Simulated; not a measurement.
Start from CsSnI3 in the cubic perovskite structure (space group Pm-3m, No. 221; a = 6.271 Å). Axes: x, y, z lie along the cube axes.

Level of theory: plane-wave PAW DFT at the PBE level (unnamed code 420 eV), without spin-orbit coupling, earlier PAW set.

Now apply this change: the cell is stretched by 5.48 % along x with no lateral relaxation; the atoms relax in the strained cell.

**Question.** Predict the stress tensor and what it implies for the stiffness.

**Answer.** Stress of the strained cell less that of the base (GPa, compression positive):
```
  -1.47    0.00    0.00
   0.00   -0.26    0.00
   0.00    0.00   -0.26
```

Then −Δσ_ii/ε with ε = 0.0548 gives secant stiffness values (nonlinear terms included at this strain): C11 ≈ 27 GPa, C12 ≈ 4.8 GPa and C13 ≈ 4.8 GPa.

As a check, the harmonic strain energy −½ V₀ Δσ:ε is 12 meV/atom; the computed energy rise is 12 meV/atom.

No phonon test of stability was made. Many cubic perovskites are stable only at high temperature; tilts and polar distortions were not tested.
